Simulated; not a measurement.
GaSe, element substitutions

The reference is GaSe in the beta-GaS type structure (space group P6_3/mmc, No. 194; layered, stacked along the Cartesian z axis).

```xyz
8
Lattice="3.7049 0.0000 0.0000 -1.8524 3.2085 0.0000 0.0000 0.0000 15.5079" Properties=species:S:1:pos:R:3 pbc="T T T"
Ga     0.0000     2.1390     2.6708
Ga     1.8524     1.0695    10.4247
Ga     1.8524     1.0695    12.8372
Ga     0.0000     2.1390     5.0832
Se     0.0000     2.1390     9.2452
Se     1.8524     1.0695     1.4912
Se     1.8524     1.0695     6.2627
Se     0.0000     2.1390    14.0167
```

Each row replaces one element on all its sites; cell and atoms are relaxed.

All numbers come from PBEsol-D3(BJ)/PAW, spin-orbit coupling left out, earlier PAW set.

```json
[
 {"case": "base", "shortest interatomic distance": "2.412 Å", "band gap": "0.82 eV", "c/a ratio": "4.186"},
 {"case": "Se → S", "shortest interatomic distance": "2.315 Å", "band gap": "1.29 eV", "c/a ratio": "4.256"},
 {"case": "Ga → Ge", "shortest interatomic distance": "2.523 Å", "band gap": "zero", "c/a ratio": "5.320"},
 {"case": "Ga → As", "shortest interatomic distance": "2.555 Å", "band gap": "zero", "c/a ratio": "5.071"}
]
```

Whether these cells are dynamically stable was not tested. As relaxed here, GeSe and AsSe are hypothetical phases, not in the database extracts checked. All final runs are without spin polarisation. GeSe and AsSe changed shape or symmetry markedly on relaxing and may have left the parent's structure type. Gaps under 0.05 eV, about the width of the smearing, are given as zero. The zero or small gap of GeSe can change with the level of theory.
